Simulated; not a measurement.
Coverage and cell size: F on the 1x1 (001) (indexed on the two-atom tetragonal cell) surface of TiAl (cut with top plane Al), one adsorbate a cell. Energies against ½ F2(g), without zero-point or thermal terms.

These are PBE (plane waves to 420 eV, PAW) values and carry that method's errors.

```tsv
site, area an adsorbate	atoms	E_ads (eV)	height (Å)	Δ work function (eV)	rough cost
bridge Al-Al (span 2.8 Å), 8 Å²	6	-4.43	1.26	1.05	around 90 core-seconds (rough)
bridge Al-Al (span 2.8 Å), 32 Å²	21	[?]	1.41	-0.01	roughly 3 core-minutes
top Al, 8 Å²	6	-4.00	1.64	4.93	around 60 core-seconds (rough)
top Al, 32 Å²	21	-4.43	1.84	[?]	around 90 core-seconds (rough)
```

Question: Fill in the missing entries.

Answer: 
- bridge Al-Al (span 2.8 Å), 32 Å², E_ads (eV): -4.42
- top Al, 32 Å², Δ work function (eV): 0.96
